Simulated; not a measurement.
KNbO₃ (space group P4mm, No. 99)

```cif
data_KNbO3
_chemical_formula_sum 'Nb1 K1 O3'
_space_group_name_H-M_alt 'P 1'
_space_group_IT_number 1
_cell_length_a 3.97498
_cell_length_b 3.97498
_cell_length_c 4.11021
_cell_angle_alpha 90.000
_cell_angle_beta 90.000
_cell_angle_gamma 90.000
loop_
_space_group_symop_operation_xyz
  'x, y, z'
loop_
_atom_site_label
_atom_site_type_symbol
_atom_site_fract_x
_atom_site_fract_y
_atom_site_fract_z
_atom_site_occupancy
Nb1 Nb 0.50000 0.50000 0.45275 1
K1 K 0.00000 0.00000 0.93551 1
O1 O 0.50000 0.50000 0.90125 1
O2 O 0.50000 0.00000 0.40825 1
O3 O 0.00000 0.50000 0.40825 1
```

Level of theory: r2SCAN, scalar-relativistic without spin-orbit coupling, earlier PAW set. Settings: 8×8×8 k-points, 0.05 eV Fermi–Dirac smearing.

| Property | Result |
|---|---|
| Volume per atom | 12.99 Å³ |
| Density | 4.60 g/cm³ |
| Band gap | 2.01 eV, indirect, A → Γ |
| Lowest conduction-band minima above the VBM | Γ 2.01 eV |
| Total energy | -1563.593 eV/atom (σ→0; compares only within this code and set-up) |

Stability against distortions was not tested. This is not the structure that KNbO3 has at room temperature and ambient pressure.
